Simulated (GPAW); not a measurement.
## GPAW run on PbTe (I4mm, 2 atoms in the cell): self-consistent single point

Method: PBE, LCAO dzp, GPAW PAW datasets PBE (gpaw-data 1.0.1) (GPAW).

The input file:

```python
from ase import Atoms
from gpaw import GPAW, FermiDirac

atoms = Atoms(['Te', 'Pb'],
              cell=[[0.000000, 3.220310, 3.220310],
                    [3.220310, 0.000000, 3.220310],
                    [3.220310, 3.220310, 0.000000]],
              scaled_positions=[[0.507763, 0.507763, 0.492237],
                                [0.000000, 0.000000, 0.000000]],
              pbc=True)

calc = GPAW(mode='lcao',
            h=0.18,
            basis='dzp',
            xc='PBE',
            kpts=(3, 3, 3),
            occupations=FermiDirac(0.05),
            symmetry={'symmorphic': False, 'tolerance': 0.0005},
            maxiter=150)

atoms.calc = calc

energy = atoms.get_potential_energy()
print('Energy (eV):', round(energy, 6))
forces = atoms.get_forces()
print('Forces (eV/Ang):')
print(forces.round(5))
```

Log, with long lists cut:

```
Input parameters:
  basis: dzp
  h: 0.18
  kpts: [3 3 3]
  maxiter: 150
  mode: lcao
  occupations: {fixmagmom: False,
                name: fermi-dirac,
                width: 0.05}
  symmetry: {symmorphic: False,
             tolerance: 0.0005}
  xc: PBE

species:
  Te:
    name: Tellurium
    Z: 52.0
    valence: 6
    core: 46
    charge: 0.0
    file: Te.PBE.gz

    # LCAO basis set for Te:
    #   Name: dzp
    #   File: Te.dzp.basis.gz
    #   Number of radial functions: 5
    #   Number of spherical harmonics: 13
    #     l=0, rc=6.2500 Bohr: 5s-sz confined orbital
    #     l=1, rc=8.0156 Bohr: 5p-sz confined orbital
    #     l=0, rc=3.5469 Bohr: 5s-dz split-valence wave
    #     l=1, rc=4.6875 Bohr: 5p-dz split-valence wave
    #     l=2, rc=8.0156 Bohr: d-type Gaussian polarization
    #   Number of RI-basis functions 0

  Pb:
    name: Lead
    Z: 82.0
    valence: 14
    core: 68
    charge: 0.0
    file: Pb.PBE.gz

    # LCAO basis set for Pb:
    #   Name: dzp
    #   File: Pb.dzp.basis.gz
    #   Number of radial functions: 7
    #   Number of spherical harmonics: 23
    #     l=0, rc=6.8438 Bohr: 6s-sz confined orbital
    #     l=1, rc=9.8125 Bohr: 6p-sz confined orbital
    #     l=2, rc=4.5156 Bohr: 5d-sz confined orbital
    #     l=0, rc=3.9062 Bohr: 6s-dz split-valence wave
    #     l=1, rc=5.8750 Bohr: 6p-dz split-valence wave
    #     l=2, rc=2.7969 Bohr: 5d-dz split-valence wave
    #     l=2, rc=9.8125 Bohr: d-type Gaussian polarization
    #   Number of RI-basis functions 0

Reference energy: -752065.146798  # eV

Spin-paired calculation

Convergence criteria:
 Maximum [total energy] change in last 3 cyles: 0.0005 eV / valence electron
 Maximum integral of absolute [dens]ity change: 0.0001 electrons / valence electron
 Maximum integral of absolute [eigenst]ate change: 4e-08 eV^2 / valence electron
 Maximum number of scf [iter]ations: 150

Symmetries present (total): 8
Symmetries with fractional translations: 0
27 k-points: 3 x 3 x 3 Monkhorst-Pack grid
6 k-points in the irreducible part of the Brillouin zone
       k-points in crystal coordinates                weights
   0:     0.00000000    0.00000000    0.00000000          1/27
   1:     0.33333333    0.00000000   -0.33333333          8/27
   2:     0.33333333    0.00000000    0.33333333          4/27
   3:     0.33333333    0.33333333   -0.33333333          4/27
   4:     0.33333333    0.33333333    0.00000000          2/27
   5:     0.33333333    0.33333333    0.33333333          8/27

Wave functions: LCAO
  Diagonalizer: Serial LAPACK
  Atomic Correction: dense with blas
  Data-type: complex

Occupation numbers: Fermi-Dirac:
  width: 0.0500  # eV

Eigensolver
   LCAO using direct dense diagonalizer

Densities:
  Coarse grid: 20*20*20 grid
  Fine grid: 40*40*40 grid
  Total Charge: 0.000000

Density mixing:
  Method: separate
  Backend: pulay
  Linear mixing parameter: 0.05
  old densities: 5
  Damping of long wavelength oscillations: 50

Hamiltonian:
  XC and Coulomb potentials evaluated on a 40*40*40 grid
  Interpolation: tri-quintic (5. degree polynomial)
  Poisson solver: FastPoissonSolver using
    Stencil: 12*3+1=37 point O(h^6) finite-difference Laplacian
    FFT axes: [np.int64(0), np.int64(1), np.int64(2)]
    FST axes: []

XC parameters: PBE with 2 nearest neighbor stencil

Number of atoms: 2
Number of atomic orbitals: 36
Number of bands in calculation: 13
Number of valence electrons: 20
Bands to converge: occupied

Density initialized from atomic densities

                 Te

       Pb

Atomic positions and initial magnetic moments

Positions:
   0 Te     3.220310    3.220310    3.270309    ( 0.0000,  0.0000,  0.0000)
   1 Pb     0.000000    0.000000    0.000000    ( 0.0000,  0.0000,  0.0000)

Unit cell:
           periodic     x           y           z      points  spacing
  1. axis:    yes    0.000000    3.220310    3.220310    20     0.1859
  2. axis:    yes    3.220310    0.000000    3.220310    20     0.1859
  3. axis:    yes    3.220310    3.220310    0.000000    20     0.1859

  Lengths:   4.554206   4.554206   4.554206
  Angles:   60.000000  60.000000  60.000000

Effective grid spacing dv^(1/3) = 0.2029

     iter     time        total  log10-change:
                         energy   eigst   dens
iter:   1 --:--:--    -7.194898        c
iter:   2 --:--:--    -7.178098        c -1.55
iter:   3 --:--:--    -7.109834        c -1.58
iter:   4 --:--:--    -7.105615        c -1.93
iter:   5 --:--:--    -7.103743c       c -2.21
iter:   6 --:--:--    -7.103126c       c -2.55
iter:   7 --:--:--    -7.103098c       c -3.28
iter:   8 --:--:--    -7.103097c       c -3.69
iter:   9 --:--:--    -7.103097c       c -4.75c

Converged after 9 iterations.

Dipole moment: (-2.284344, -2.284344, -2.230576) |e|*Ang

Energy contributions relative to reference atoms: (reference = -752065.146798)

Kinetic:        +20.018375
Potential:      -19.565651
External:        +0.000000
XC:              -7.710620
Entropy (-ST):   -0.000000
Local:           +0.154799
SIC:             +0.000000
--------------------------
Free energy:     -7.103097
Extrapolated:    -7.103097

Showing only first 2 kpts
 Kpt  Band  Eigenvalues  Occupancy
  0     8      4.47388    2.00000
  0     9      4.47396    2.00000
  0    10     10.01830    0.00000
  0    11     10.01889    0.00000

  1     8      3.83778    2.00000
  1     9      4.17564    2.00000
  1    10      8.86074    0.00000
  1    11      8.91600    0.00000

Fermi level: 6.43842

Gap: 1.905 eV
Transition (v -> c):
  (s=0, k=5, n=9, [0.33, 0.33, 0.33]) -> (s=0, k=5, n=10, [0.33, 0.33, 0.33])
No difference between direct/indirect transitions
Energy (eV): -7.103097

Forces in eV/Ang:
  0 Te    0.00000    0.00000   -0.03343
  1 Pb    0.00000    0.00000    0.00876
```

The run converged in 9 iterations.

The starting cell has typed, rounded lattice constants, without a prior relaxation at this level. Its lattice was rescaled by up to half a per cent. One atom was moved a little off its site on purpose. Spin-orbit coupling is off. Values carry the incompleteness of an atom-centred basis.
